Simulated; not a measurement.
Start of a relaxation of (Si,Ge,C) alloy cell C3GeSi4 (diamond start), prepared with a machine-learned potential:

```
CELL_PARAMETERS angstrom
     -0.11675     4.73785     4.57023
      4.96154    -0.41093     4.87938
      4.65278     4.73641    -0.11332
ATOMIC_POSITIONS crystal
  C  0.97624 0.13524 0.88013
  Si 0.97469 0.03074 0.50952
  Si 0.01672 0.49288 0.03886
  C  0.08779 0.42620 0.46146
  Si 0.52159 0.00125 0.95580
  Si 0.47079 0.02783 0.51918
  C  0.45297 0.47701 0.05929
  Si 0.52377 0.44740 0.53176
  Si 0.10677 0.12326 0.08513
  C  0.09926 0.17889 0.61555
  C  0.18509 0.49610 0.20139
  Ge 0.10261 0.61998 0.61094
  Si 0.64847 0.16704 0.08987
  C  0.62948 0.13012 0.61412
  Si 0.60519 0.61590 0.12511
  Ge 0.59857 0.63017 0.70189
```

Computed with PBE (plane waves to 420 eV, PAW). No spin–orbit coupling. Its k-point mesh 4×4×4, Fermi–Dirac width 0.01 eV.

Held fixed: nothing of the cell; free forces relaxed under 0.03 eV/Å.

### Question
What does it relax into, and how much energy is released?

### Answer
The energy falls by 0.650 eV, and the end has space group P1.

```
CELL_PARAMETERS angstrom
     -0.11143     4.73359     4.41170
      5.08531    -0.42942     4.73861
      4.82217     4.80613    -0.17634
ATOMIC_POSITIONS crystal
  C  0.96650 0.14607 0.87898
  Si 0.96145 0.02619 0.50728
  Si 0.04208 0.46671 0.04259
  C  0.13566 0.39392 0.44112
  Si 0.50781 0.01052 0.96591
  Si 0.46871 0.04422 0.50935
  C  0.47217 0.50284 0.04462
  Si 0.51147 0.45297 0.54253
  Si 0.09446 0.09765 0.09076
  C  0.09634 0.17403 0.61633
  C  0.21727 0.47568 0.19427
  Ge 0.05195 0.61310 0.63503
  Si 0.63985 0.19165 0.07734
  C  0.61359 0.13781 0.62766
  Si 0.61898 0.62078 0.13733
  Ge 0.60172 0.64586 0.68891
```
